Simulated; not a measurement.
The parent structure is NaF in the rock salt structure (space group Fm-3m, No. 225; a = 4.701 Å). Axes: x, y, z lie along the cube axes.

All numbers come from PBE, scalar-relativistic without spin-orbit coupling.

For the base:

The electron mass is 0.56 mₑ (at Γ) and the valence-band top at Γ comes out as 0.00, 0.00, 0.00 eV. The gap character comes out as direct at Γ.

Now apply this change: a pure shear with ε_xy = ε_yx = 0.0029, atoms relaxed at fixed cell.

**Question.** What does the calculation give for the electron mass after the change?

**Answer.** The electron mass remains 0.56 mₑ (at Γ).

**Question.** What happens to the valence-band top at Γ?

**Answer.** The valence-band top at Γ (three highest levels, from the VBM) changes from 0.00, 0.00, 0.00 eV to 0.00, -0.01, -0.01 eV.

**Question.** What happens to the gap character?

**Answer.** The gap character stays direct at Γ.

The cells carry an imposed strain or load. Masses are band curvatures over ±0.01 Å⁻¹ around the edge. Whether these cells are dynamically stable was not tested. Labels are those of the standard path for the cell's own space group.
